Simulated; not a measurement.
**Quick settings and what they miss: ZnHg4Te5 (R3m, 10 atoms in the cell)**

Self-consistent single point.

```yaml
crystal:
  lattice:
    - [2.34276, 1.35259, 19.09516]
    - [-2.34276, 1.35259, 19.09516]
    - [0.00000, -2.70518, 19.09516]
  atoms:
    - { symbol: Zn, position: [0.40026, 0.40026, 0.40026] }
    - { symbol: Hg, position: [0.00141, 0.00141, 0.00141] }
    - { symbol: Hg, position: [0.60021, 0.60021, 0.60021] }
    - { symbol: Hg, position: [0.19964, 0.19964, 0.19964] }
    - { symbol: Hg, position: [0.79791, 0.79791, 0.79791] }
    - { symbol: Te, position: [0.95106, 0.95106, 0.95106] }
    - { symbol: Te, position: [0.55013, 0.55013, 0.55013] }
    - { symbol: Te, position: [0.14934, 0.14934, 0.14934] }
    - { symbol: Te, position: [0.74711, 0.74711, 0.74711] }
    - { symbol: Te, position: [0.35291, 0.35291, 0.35291] }
```

Method of the run: PBEsol, PAW files made with PBE (plane waves).

Base settings: basis.ecutwfc = 420 eV; kpoints.mp_grid.grid = 3 3 3; hamiltonian.xc = pbesol; hamiltonian.pseudopotentials = {kind: paw} (the program's default PAW files); scf.occupations.method = fermi_dirac; scf.occupations.width = 0.1 eV.

Tight run (finer mesh or higher cutoff; not a proven limit): basis.ecutwfc: 420 eV → 590 eV; kpoints.mp_grid.grid: 3 3 3 → 5 5 5; scf.convergence.dr2_threshold: default (1e-07 eV) → 1e-09 eV. It gave Fermi level (on the code's own zero) 6.91 eV; pressure -3.07 GPa; largest force (vector length) 0.082 eV/Å.

Quick runs, as changes from the base:
- A: the base itself
- B: basis.ecutwfc: 420 eV → 335 eV; kpoints.mp_grid.grid: 3 3 3 → 2 2 2; kpoints.mp_grid.shift: default → 0.5 0.5 0.5
- C: basis.ecutwfc: 420 eV → 250 eV; scf.convergence.dr2_threshold: default (1e-07 eV) → 0.001 eV
- D: basis.ecutwfc: 420 eV → 210 eV; kpoints.mp_grid.grid: 3 3 3 → 2 2 2; scf.occupations.method: fermi_dirac → cold; scf.occupations.width: 0.1 eV → 0.5 eV; kpoints.mp_grid.shift: default → 0.5 0.5 0.5

Energies are extrapolated to zero smearing width, which holds to low order in the width alone.

The count of work is k-points × plane waves × bands × iterations; it is no time. 

Pressures in the table are the program's without its Pulay estimate, at a fixed set of plane waves; the tight run's value above holds the estimate.

The starting cell comes from a database of computed structures (which also holds hypothetical and non-ambient phases and stackings), without a prior relaxation at this level. Its lattice was rescaled by a random factor within 2.5 % of one. The run gives no clean gap (levels at the Fermi energy touch, overlap or are partly filled at this smearing), which alone does not show that the compound is a metal. Without a gap this mesh is coarse (it stands for a supercell whose shortest vector is 14 Å).

| run | energy less tight (meV/atom) | pressure less tight (GPa) | largest miss in a force vector (eV/Å) | count of work / tight |
|---|---|---|---|---|
| A | 60.5 | 0.46 | 0.094 | 0.15 |
| B | 296.7 | 1.61 | 0.481 | 0.034 |
| C | 973.4 | -29.76 | 0.155 | 0.046 |
| D | 5444.0 | -126.23 | 0.496 | 0.018 |

Among the runs at the tight run's level, the energy misses run from 60.5 to 5444.0 meV/atom.

Left out of this page: 2 runs of the series outside the window shown, repeating another row's setting, or not comparable.

Keys are those of the program.
